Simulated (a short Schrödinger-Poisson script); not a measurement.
# Gated Al0.25Ga0.75N/GaN polarisation-induced gas

Structure: gated Al0.25Ga0.75N/GaN polarisation-induced gas, at 77 K.

| layer | material | thickness (nm) | Na (cm⁻³) |
|---|---|---|---|
| 1 | Al0.25Ga0.75N | 10 | - |
| 2 | GaN | 6000 | 2e14 |

Constants are typed, rounded textbook-type inputs, not results; the design itself was drawn at random and stands for no fabricated device. Al0.25Ga0.75N: permittivity 9.35, conduction-band edge (eV) 0.336, gap (eV) 3.91, electron mass (mₑ) 0.23, Nv at 300 K (cm⁻³) 4.6e19. GaN: permittivity 9.5, conduction-band edge (eV) 0, gap (eV) 3.43, Nv at 300 K (cm⁻³) 4.6e19.

Channel valleys (confinement mass, in-plane density-of-states mass, number): Γ 0.2, 0.2, 1. At the gate the conduction-band edge of layer 1 lies 1.17 eV − eVg above the Fermi level of the channel; the field vanishes at the back. Sheet of polarisation charge: +1.2e13 e/cm² at 10 nm from the gate. The barrier under the gate holds no holes. Gaps are held at their typed values at every temperature. Mesh 0.08 nm at interfaces.

Solved with a short Schrödinger-Poisson script written for these runs: 1D Poisson equation in equilibrium, electrons quantum, Hartree (BenDaniel-Duke, 40 states a valley, the channel's in-plane mass for all, wave functions free to enter the barrier), parabolic valleys, classical holes, full ionisation, no traps, pinning or gate leakage.

```tsv
Vg (V)	electrons (cm⁻²)	in the channel layer	C (μF/cm²)	Γ E0 (meV)	Γ E1 (meV)
0.5	8.63e12	7.89e12	0.760	-95.0	-5.3
0.35	7.93e12	7.32e12	0.754	-87.8	-3.6
0.2	7.22e12	6.73e12	0.748	-80.4	-1.9
0.05	6.53e12	6.13e12	0.742	-73.0	-0.2
-0.1	5.83e12	5.53e12	0.737	-65.6	1.6
-0.25	5.15e12	4.91e12	0.731	-58.2	3.4
-0.4	4.47e12	4.29e12	0.724	-50.7	5.3
-0.55	3.79e12	3.67e12	0.717	-43.2	7.3
-0.7	3.13e12	3.04e12	0.708	-35.7	9.4
-0.85	2.47e12	2.42e12	0.697	-28.2	11.5
-1	1.82e12	1.79e12	0.683	-20.6	13.8
-1.15	1.19e12	1.18e12	0.661	-12.7	16.2
-1.3	5.89e11	5.86e11	0.619	-3.6	19.3
-1.45	6.81e10	6.79e10	0.423	14.4	29.6
```

Gate voltages with under 1e6 electrons/cm² are left out.

Subbands count from the Fermi level.
